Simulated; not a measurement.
We look at the formation energy of the neutral V_C in SiC (4H, P6₃mc). Reaction: 64 SiC (4H) → cell A + C (graphite).

Cell A: a supercell of 128 sites of SiC (4H, P6₃mc) with one empty C site amid 4 Si; spin state with PBE: run without spin, k-point mesh 2×2×2.
```yaml
crystal:
  lattice:
    - [12.28904, 0.00000, 0.00000]
    - [-6.14452, 10.64262, 0.00000]
    - [0.00000, 0.00000, 10.05768]
  atoms:
    - { symbol: Si, position: [0.16635, 0.08317, 0.94020] }
    - { symbol: Si, position: [0.08230, 0.16648, 0.43883] }
    - { symbol: Si, position: [0.99834, 0.99837, 0.68813] }
    - { symbol: Si, position: [0.00110, 0.00080, 0.18798] }
    - { symbol: C, position: [0.16414, 0.08063, 0.75227] }
    - { symbol: C, position: [0.08402, 0.16746, 0.25119] }
    - { symbol: C, position: [0.00034, 0.99994, 0.50057] }
    - { symbol: C, position: [0.99945, 0.99942, 0.00077] }
    - { symbol: Si, position: [0.16619, 0.33311, 0.94042] }
    - { symbol: Si, position: [0.08229, 0.41587, 0.43883] }
    - { symbol: Si, position: [0.99879, 0.24942, 0.68893] }
    - { symbol: Si, position: [0.00022, 0.25014, 0.18869] }
    - { symbol: C, position: [0.16517, 0.33261, 0.75200] }
    - { symbol: C, position: [0.08402, 0.41661, 0.25118] }
    - { symbol: C, position: [0.99879, 0.24942, 0.50147] }
    - { symbol: C, position: [0.99924, 0.24964, 0.00131] }
    - { symbol: Si, position: [0.16635, 0.58322, 0.94020] }
    - { symbol: Si, position: [0.08560, 0.66718, 0.43775] }
    - { symbol: Si, position: [0.99836, 0.50002, 0.68813] }
    - { symbol: Si, position: [0.00109, 0.50034, 0.18798] }
    - { symbol: C, position: [0.16415, 0.58355, 0.75228] }
    - { symbol: C, position: [0.08457, 0.66708, 0.24969] }
    - { symbol: C, position: [0.00035, 0.50046, 0.50057] }
    - { symbol: C, position: [0.99945, 0.50007, 0.00078] }
    - { symbol: Si, position: [0.16730, 0.83366, 0.93790] }
    - { symbol: Si, position: [0.08561, 0.91847, 0.43775] }
    - { symbol: Si, position: [0.00032, 0.75018, 0.68724] }
    - { symbol: Si, position: [0.00175, 0.75090, 0.18715] }
    - { symbol: C, position: [0.16697, 0.83350, 0.74991] }
    - { symbol: C, position: [0.08457, 0.91753, 0.24970] }
    - { symbol: C, position: [0.00396, 0.75200, 0.49987] }
    - { symbol: C, position: [0.00059, 0.75032, 0.99977] }
    - { symbol: Si, position: [0.41707, 0.08377, 0.93724] }
    - { symbol: Si, position: [0.33466, 0.16924, 0.43897] }
    - { symbol: Si, position: [0.25009, 0.00023, 0.68843] }
    - { symbol: Si, position: [0.25127, 0.00088, 0.18842] }
    - { symbol: C, position: [0.41718, 0.08407, 0.74865] }
    - { symbol: C, position: [0.33463, 0.16742, 0.25116] }
    - { symbol: C, position: [0.25229, 0.00194, 0.50096] }
    - { symbol: C, position: [0.25070, 0.00037, 0.00092] }
    - { symbol: Si, position: [0.41510, 0.33215, 0.93983] }
    - { symbol: Si, position: [0.33551, 0.41781, 0.46085] }
    - { symbol: Si, position: [0.24617, 0.24622, 0.69101] }
    - { symbol: Si, position: [0.25218, 0.25229, 0.19351] }
    - { symbol: C, position: [0.41175, 0.32839, 0.75344] }
    - { symbol: C, position: [0.33923, 0.41964, 0.26223] }
    - { symbol: C, position: [0.24694, 0.24665, 0.50408] }
    - { symbol: C, position: [0.24959, 0.25042, 0.00475] }
    - { symbol: Si, position: [0.41510, 0.58297, 0.93981] }
    - { symbol: Si, position: [0.33462, 0.66544, 0.43894] }
    - { symbol: Si, position: [0.24618, 0.49999, 0.69099] }
    - { symbol: Si, position: [0.25218, 0.49993, 0.19350] }
    - { symbol: C, position: [0.41177, 0.58336, 0.75336] }
    - { symbol: C, position: [0.33462, 0.66724, 0.25115] }
    - { symbol: C, position: [0.24688, 0.50034, 0.50406] }
    - { symbol: C, position: [0.24960, 0.49920, 0.00473] }
    - { symbol: Si, position: [0.41706, 0.83332, 0.93720] }
    - { symbol: Si, position: [0.33445, 0.91725, 0.43837] }
    - { symbol: Si, position: [0.25008, 0.74989, 0.68841] }
    - { symbol: Si, position: [0.25126, 0.75043, 0.18841] }
    - { symbol: C, position: [0.41717, 0.83314, 0.74863] }
    - { symbol: C, position: [0.33407, 0.91705, 0.25036] }
    - { symbol: C, position: [0.25228, 0.75039, 0.50094] }
    - { symbol: C, position: [0.25069, 0.75036, 0.00092] }
    - { symbol: Si, position: [0.66660, 0.08332, 0.93741] }
    - { symbol: Si, position: [0.58396, 0.17044, 0.43754] }
    - { symbol: Si, position: [0.50011, 0.00007, 0.68739] }
    - { symbol: Si, position: [0.50051, 0.00028, 0.18824] }
    - { symbol: C, position: [0.66660, 0.08332, 0.74935] }
    - { symbol: C, position: [0.58383, 0.16726, 0.24995] }
    - { symbol: C, position: [0.50119, 0.00061, 0.50009] }
    - { symbol: C, position: [0.50011, 0.00006, 0.00027] }
    - { symbol: Si, position: [0.66634, 0.33344, 0.93676] }
    - { symbol: Si, position: [0.59214, 0.43394, 0.42971] }
    - { symbol: Si, position: [0.49947, 0.25169, 0.68735] }
    - { symbol: Si, position: [0.50090, 0.25036, 0.18752] }
    - { symbol: C, position: [0.66593, 0.33355, 0.74882] }
    - { symbol: C, position: [0.58630, 0.41786, 0.24436] }
    - { symbol: C, position: [0.50198, 0.26073, 0.49949] }
    - { symbol: C, position: [0.50000, 0.24992, 0.00046] }
    - { symbol: Si, position: [0.66256, 0.58131, 0.93243] }
    - { symbol: Si, position: [0.59207, 0.65822, 0.42959] }
    - { symbol: Si, position: [0.47912, 0.48954, 0.68115] }
    - { symbol: Si, position: [0.50151, 0.50079, 0.18727] }
    - { symbol: C, position: [0.65622, 0.57811, 0.73959] }
    - { symbol: C, position: [0.58631, 0.66854, 0.24425] }
    - { symbol: C, position: [0.49804, 0.49903, 0.00010] }
    - { symbol: Si, position: [0.66633, 0.83293, 0.93671] }
    - { symbol: Si, position: [0.58394, 0.91354, 0.43751] }
    - { symbol: Si, position: [0.49946, 0.74781, 0.68729] }
    - { symbol: Si, position: [0.50089, 0.75060, 0.18747] }
    - { symbol: C, position: [0.66592, 0.83241, 0.74879] }
    - { symbol: C, position: [0.58382, 0.91661, 0.24993] }
    - { symbol: C, position: [0.50193, 0.74125, 0.49944] }
    - { symbol: C, position: [0.49998, 0.75011, 0.00041] }
    - { symbol: Si, position: [0.91634, 0.08301, 0.93813] }
    - { symbol: Si, position: [0.83236, 0.16620, 0.43782] }
    - { symbol: Si, position: [0.74938, 0.99927, 0.68763] }
    - { symbol: Si, position: [0.75032, 0.99999, 0.18745] }
    - { symbol: C, position: [0.91577, 0.08251, 0.75011] }
    - { symbol: C, position: [0.83329, 0.16667, 0.24982] }
    - { symbol: C, position: [0.75010, 0.99919, 0.50010] }
    - { symbol: C, position: [0.74959, 0.99958, 0.00004] }
    - { symbol: Si, position: [0.91634, 0.33337, 0.93814] }
    - { symbol: Si, position: [0.83443, 0.41736, 0.43651] }
    - { symbol: Si, position: [0.74939, 0.25015, 0.68765] }
    - { symbol: Si, position: [0.75032, 0.25039, 0.18745] }
    - { symbol: C, position: [0.91578, 0.33331, 0.75012] }
    - { symbol: C, position: [0.83426, 0.41733, 0.24848] }
    - { symbol: C, position: [0.75012, 0.25096, 0.50012] }
    - { symbol: C, position: [0.74960, 0.25005, 0.00005] }
    - { symbol: Si, position: [0.91659, 0.58382, 0.93642] }
    - { symbol: Si, position: [0.83847, 0.66926, 0.43640] }
    - { symbol: Si, position: [0.74756, 0.49974, 0.68544] }
    - { symbol: Si, position: [0.75213, 0.50145, 0.18415] }
    - { symbol: C, position: [0.91463, 0.58351, 0.74870] }
    - { symbol: C, position: [0.83511, 0.66760, 0.24811] }
    - { symbol: C, position: [0.75468, 0.50308, 0.49879] }
    - { symbol: C, position: [0.74948, 0.50093, 0.99647] }
    - { symbol: Si, position: [0.91659, 0.83281, 0.93639] }
    - { symbol: Si, position: [0.83440, 0.91709, 0.43649] }
    - { symbol: Si, position: [0.74753, 0.74782, 0.68543] }
    - { symbol: Si, position: [0.75215, 0.75077, 0.18409] }
    - { symbol: C, position: [0.91462, 0.83115, 0.74867] }
    - { symbol: C, position: [0.83428, 0.91701, 0.24847] }
    - { symbol: C, position: [0.75460, 0.75157, 0.49877] }
    - { symbol: C, position: [0.74949, 0.74862, 0.99642] }
```

Reference: C (graphite, P6₃/mmc), 4 atoms in the cell, k-point mesh 18×18×6 on the run's own vectors. Conventional cell: a = b = 2.4650 Å, c = 6.7419 Å, α = β = 90.00°, γ = 120.00°.

Reference: SiC (4H, P6₃mc), 128 atoms in the cell, the relaxed perfect crystal repeated, atoms not moved again, k-point mesh 2×2×2 on the run's own vectors.

All numbers come from an electronic-structure code, plane waves with PAW, the program's default PAW set, cutoff 420 eV, 500 eV for r2SCAN. The structures are at rest with PBE+D3(BJ), within the held lattices; other levels are single points on them. HSE06 runs on coarser k-point meshes, mended by the PBE difference between the two meshes. Some cells are metallic or hold partly filled levels, where a hybrid on a coarse mesh is less sure. Neutral cells; Fermi-Dirac smearing of at most 0.05 eV in the solids, energies taken to zero width. The lattices are those relaxed with PBE+D3(BJ), so at other levels the solids can be strained, which adds to the spread. Larger cells are relaxed from a start prepared with the learned potential CHGNet till forces fall under 0.03 eV/Å, which some starts already meet. A dispersion term (D3(BJ), or D4 for r2SCAN) was computed beside these levels and is taken off wherever the name lacks it. The PAW files were made for PBE and serve at the other functionals too. Space groups of crystals are read within 0.01 Å. Static lattices, no vibrational contributions. Cells are local rest points, mostly with their start's symmetry. No correction for cell size. Mesh and cell size may move defect energies by 0.1 eV or more. The value holds for the reservoirs listed; other chemical potentials shift it. Cell A has symmetry Cm within 0.02 Å and got no random move, so less symmetric positions, which may lie lower, weren't tried.

**Question.** Predict the value from r2SCAN.

**Answer.** 4.93 eV, for 64 SiC (4H) → cell A + C (graphite).

**Question.** What do the other levels give, and how wide is the spread?

**Answer.** 
| Method | value (eV) | less r2SCAN |
|---|---|---|
| PBE | 4.24 | -0.69 |
| PBE+D3(BJ) | 4.45 | -0.48 |
| HSE06 | 4.89 | -0.04 |

The levels shown span 0.69 eV, from PBE (4.24) to r2SCAN (4.93).
